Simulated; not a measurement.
Structure of liquid or glassy (it is in mid-quench) Hf14O35Si4 (periodic cell): The frame is taken from the quench, at a set temperature of 2392 K (mean kinetic temperature of the ramp that ends there 2299 K), run with the CHGNet potential and a short-range wall. O atoms were pushed apart under 1.9 Å during the dynamics, to hinder bonds among them. The volume is set by the preparation, not predicted. It is a model cell: composition and starting density were chosen by hand, and all elements were melted together. Formal charges leave 2 electrons over. The stretch lasted under a few ps.

```xyz
53
Lattice="8.9122 0.0000 0.0000 0.0000 8.9122 0.0000 0.0000 0.0000 8.9122" Properties=species:S:1:pos:R:3 pbc="T T T"
Hf     3.2522     8.5766     5.5869
Hf     0.2813     6.7761     6.0843
Hf     3.5099     8.2631     2.0870
Hf     5.5699     2.3001     3.4832
Hf     3.0050     5.7836     8.3203
Hf     8.4631     4.7392     8.6130
Hf     0.4866     1.3543     3.8116
Hf     7.0179     8.1198     2.6944
Hf     2.6166     3.2992     1.9349
Hf     3.3425     3.2667     5.6585
Hf     4.7765     5.5856     4.5138
Hf     5.8337     4.5782     1.3333
Hf     8.0351     1.4981     0.8188
Hf     6.0008     7.5511     7.9958
O      4.2361     7.2727     0.2636
O      0.9267     1.9469     1.6760
O      6.7017     8.6440     0.7049
O      4.8275     0.2823     7.4453
O      1.1964     4.6127     3.0439
O      7.6620     7.6607     6.9106
O      0.4480     0.0728     5.5849
O      5.3108     6.2340     2.7353
O      0.9182     6.2331     7.7160
O      0.0139     8.7191     2.4320
O      4.9585     2.6323     1.7734
O      6.4520     5.5932     8.7569
O      7.2808     1.2790     3.3349
O      3.8586     4.8844     6.7932
O      4.0479     2.5953     7.5224
O      1.7274     4.0302     0.0002
O      4.1672     1.3571     5.0978
O      8.6766     3.1304     4.2014
O      0.1837     1.6598     8.1075
O      2.1934     6.5472     1.9121
O      3.2624     0.7413     0.6638
O      7.1085     3.1235     0.8749
O      3.8986     3.7743     3.6228
O      6.1574     4.1795     5.4973
O      8.2143     6.5075     3.9671
O      2.3498     0.3094     7.3542
O      8.3061     6.1178     1.2872
O      2.1974     6.9187     5.4901
O      5.1542     6.9772     5.7899
O      8.3623     5.0212     5.8917
O      5.2807     8.7708     3.2724
O      6.6988     4.2593     3.1350
O      4.0096     4.5699     0.5989
O      1.3926     2.2514     5.9371
O      2.3648     0.3832     3.5115
Si     0.5902     6.0702     2.5423
Si     7.5409     4.4206     4.6156
Si     3.6930     1.2740     8.1531
Si     0.9365     0.9626     6.8334
```

Calculation: PBE, scalar-relativistic without spin-orbit coupling (plane waves to 420 eV, PAW). Sampling: the zone centre alone; Fermi-Dirac width 0.1 eV; no spin polarisation.

Question: What static pressure (without the ions' kinetic part) does the frame have on this sampling and cutoff?

Answer: 0.29 GPa

Question: Give the DFT forces beside those of the CHGNet potential, and the mean absolute difference of the components.

Answer: 
```csv
atom,Fx,Fy,Fz,Fx CHGNet,Fy CHGNet,Fz CHGNet
Hf1,2.45,-0.97,-1.21,2.33,-0.78,-0.37
Hf2,-2.04,2.02,-4.52,-2.24,1.96,-4.11
Hf3,-0.22,-1.42,0.21,-0.14,-0.84,-0.32
Hf4,-0.08,-1.88,3.10,0.29,-1.65,2.62
Hf5,-1.29,-0.99,1.32,-0.86,-1.19,0.85
Hf6,2.26,1.57,-0.18,2.20,1.48,-0.45
Hf7,0.26,0.48,-0.83,-0.18,0.06,-1.18
Hf8,1.31,-2.28,-0.17,1.66,-2.08,-0.21
Hf9,-2.54,1.39,-2.01,-2.34,1.56,-2.77
Hf10,-1.55,-2.84,2.28,-0.84,-2.14,2.68
Hf11,1.54,0.61,0.81,1.36,0.52,1.47
Hf12,-2.52,1.39,1.77,-2.41,1.03,1.49
Hf13,2.77,-3.21,1.68,2.41,-2.76,1.27
Hf14,-0.09,0.70,-1.38,0.03,1.07,-1.68
O15,-0.86,-1.02,-0.52,-0.90,-0.91,0.00
O16,0.33,1.82,1.42,0.80,2.07,1.89
O17,0.81,0.62,0.37,0.78,0.56,0.56
O18,0.11,-1.05,-0.07,0.24,-1.51,0.03
O19,0.91,0.04,-1.54,1.18,-0.38,-1.52
O20,-1.29,0.50,1.39,-1.65,0.37,1.65
O21,-0.38,-0.93,-0.34,-0.56,-0.44,-0.42
O22,-0.12,1.15,-0.74,-0.08,1.01,-0.24
O23,1.59,-2.22,4.77,1.49,-2.28,4.85
O24,-1.16,-0.64,-0.33,-1.41,-0.69,-0.25
O25,-1.55,-0.95,-1.13,-1.62,-0.83,-0.77
O26,1.44,0.75,-2.93,1.43,0.48,-2.65
O27,0.20,-0.69,-0.94,-0.31,-0.25,-0.61
O28,-1.20,0.35,-1.99,-1.44,0.22,-1.88
O29,-0.69,3.01,-1.16,-0.92,3.19,-1.59
O30,-1.81,1.06,1.03,-1.71,1.19,1.30
O31,0.99,3.66,-0.91,0.82,3.50,-1.05
O32,-2.38,1.35,1.34,-1.95,0.90,0.91
O33,-0.87,-1.14,-1.47,-0.93,-1.46,-1.50
O34,-1.19,1.95,0.24,-1.14,2.09,0.49
O35,-0.24,1.38,2.26,-0.16,0.92,2.62
O36,1.96,1.86,-2.32,2.14,1.41,-2.12
O37,-0.68,0.52,1.94,-0.98,0.21,1.81
O38,-2.11,-0.57,-0.93,-2.51,-0.40,-1.64
O39,1.18,-0.24,-2.40,1.19,-0.27,-2.71
O40,0.36,-0.14,0.14,0.28,0.16,-0.23
O41,1.72,-1.40,0.78,1.88,-1.09,1.14
O42,1.35,0.04,-0.54,1.54,0.09,-0.95
O43,-1.11,1.79,0.57,-1.20,1.48,-0.01
O44,0.57,-1.12,2.17,0.78,-0.85,2.16
O45,-3.00,1.33,-0.83,-2.88,0.96,-0.90
O46,-0.05,-1.00,1.38,-0.11,-0.69,1.75
O47,-0.99,-0.57,1.54,-0.95,-0.44,1.74
O48,2.65,1.45,-0.78,2.73,1.33,-0.76
O49,1.59,-1.15,0.40,1.43,-1.05,0.53
Si50,1.12,-0.12,0.05,0.26,0.03,0.05
Si51,2.62,-2.32,-1.01,2.91,-2.38,-1.05
Si52,0.83,-5.13,-0.45,0.99,-5.18,-0.69
Si53,-0.91,3.17,0.64,-0.77,2.71,0.79
```
(forces in eV/Å)
Mean absolute difference 0.251 eV/Å against an r.m.s. DFT component of 1.59 eV/Å.
